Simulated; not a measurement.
## AlP under load (space group Imm2): band-edge transport data

Given:

```
AlP
1.0
   -0.01128     2.72463     2.74613
    2.72463    -0.01128     2.74613
    2.71335     2.71335     0.00000
Al P
1 1
Cartesian
  0.00000   0.00000   0.00350
  4.07003   4.07003   4.11570
```

All values below come from PBEsol with spin-orbit coupling, rigid bands (plane waves, PAW). Condition of this run: uniaxial stress along [110] of 1 GPa (compression positive) (the target of the relaxation). Geometry: cell and atoms relaxed with PBEsol, then loaded as said.

- band gap: 1.38 eV
- electron conductivity mass (300 K, dilute): 0.37 (x), 0.37 (y), 0.28 (z) mₑ
- hole conductivity mass (300 K, dilute): 0.55 (x), 0.55 (y), 0.70 (z) mₑ (from the diagonal of the conductivity tensor; x and y are not principal axes under this stress, and holes are much lighter along [110] than along [1-10])
- effective density of states N_c (300 K): 1.3e19 cm⁻³
- effective density of states N_v (300 K): 2.7e19 cm⁻³
- density-of-states mass, electrons: 0.64 mₑ
- density-of-states mass, holes: 1.05 mₑ
- Seebeck coefficient, n-type 1e19 cm⁻³, 300 K: -254 μV/K
- best n-type power factor at 300 K for τ = 10 fs (best axis; densities from 1e16 to 1e21 cm⁻³ tried, whether or not they can be reached): 7.7 μW/(cm·K²) at 1e20 cm⁻³
- Seebeck coefficient, p-type 1e19 cm⁻³, 300 K: 370 μV/K
- best p-type power factor at 300 K for τ = 10 fs (best axis; densities from 1e16 to 1e21 cm⁻³ tried, whether or not they can be reached): 22 μW/(cm·K²) at 3e20 cm⁻³

Rigid bands; masses and Seebeck coefficients take one relaxation time τ for all states and one kind of carrier; polarons and phonon drag are left out.
